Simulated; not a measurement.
## Wurtzite BN (high-pressure phase): smallest direct gap on the k points sampled by level of theory

No measured value is used here.

| level (code) | value (eV) | cell (Å³/atom) |
|---|---|---|
| LDA | 8.23 | 5.85 |
| BLYP | 8.52 | 5.85 |
| PBE | [?] | 5.85 |
| revPBE | 8.22 | 6.04 |
| PBE-D3(BJ) | 8.31 | 5.88 |
| PBEsol-D3(BJ) | 8.26 | 5.82 |
| r²SCAN | [?] | 5.85 |
| r²SCAN+rVV10 | 8.99 | 5.88 |
| HSE06-D3(BJ) | 10.10 | 5.75 |
| r²SCANh | 9.91 | 5.86 |
| Hartree–Fock | [?] | 5.85 |
| G0W0@PBE | [?] | 5.91 |

Q: Complete the blanks.

A: 
- PBE, value (eV): 8.36
- r²SCAN, value (eV): 9.06
- Hartree–Fock, value (eV): 18.69
- G0W0@PBE, value (eV): 10.58

At these levels the smallest gap is indirect and lower: LDA 4.99, BLYP 5.61, PBE 5.22, revPBE 5.31, PBE-D3(BJ) 5.20, PBEsol-D3(BJ) 4.94, r²SCAN 5.77, r²SCAN+rVV10 5.69, HSE06-D3(BJ) 6.49, r²SCANh 6.50, Hartree–Fock 14.46, G0W0@PBE 7.22 eV. Computed values are for a static lattice.  G0W0@PBE: the correction to the complete basis was taken at k points off the band edges. Values are at a published cell, G0W0@PBE at another, slightly larger published cell; revPBE at the level's own equilibrium cell; PBE-D3(BJ) at the level's own equilibrium cell; PBEsol-D3(BJ) at the level's own equilibrium cell; r²SCAN+rVV10 at the level's own equilibrium cell; HSE06-D3(BJ) at the level's own equilibrium cell; r²SCANh at the level's own equilibrium cell. Cutoffs and k meshes differ between the levels. The program's density-functional and Hartree–Fock values are scalar-relativistic unless marked +SOC, with PAW data made under PBE.
